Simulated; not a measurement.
Base system: SnTe in the rock salt structure (space group Fm-3m, No. 225; a = 6.2348 Å). Axes: x, y, z lie along the cube axes.

All numbers come from DFT with LDA, PAW potentials and a 420 eV plane-wave cutoff, without spin-orbit coupling.

Modification: tensile biaxial strain of 0.50 % in the plane normal to [001], as in epitaxy on a mismatched substrate; the out-of-plane cell vector and the atoms relax.

Q: What happens to the out-of-plane strain?

A: The out-of-plane strain comes out as -0.02 %.

Whether these cells are dynamically stable was not tested.
